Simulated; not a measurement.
Base system: CsPbCl3 in the cubic perovskite structure (space group Pm-3m, No. 221; a = 5.7357 Å). Axes: x, y, z lie along the cube axes.

Computed with PBE, PAW, 420 eV (spin-orbit coupling left out), earlier PAW set.

A first run, uniaxial strain ε_yy = −0.94 %, gives secant values C11 ≈ 52 GPa and C12 ≈ 8.3 GPa from its stress. A second run applies biaxial strain −0.98 %, plane normal [001], relaxed out of plane.

Task: What does linear elasticity predict for −ε⊥/ε∥ in the second run, and what does the run give?

Result: Linear elasticity: 2 C12/C11 = 0.32. The run gives 0.34; any difference comes from nonlinear terms at these strains and numerical noise.

Whether these cells are dynamically stable was not tested. Many cubic perovskites are stable only at high temperature; tilts and polar distortions were not tested. This is not the structure that CsPbCl3 has at room temperature and ambient pressure.
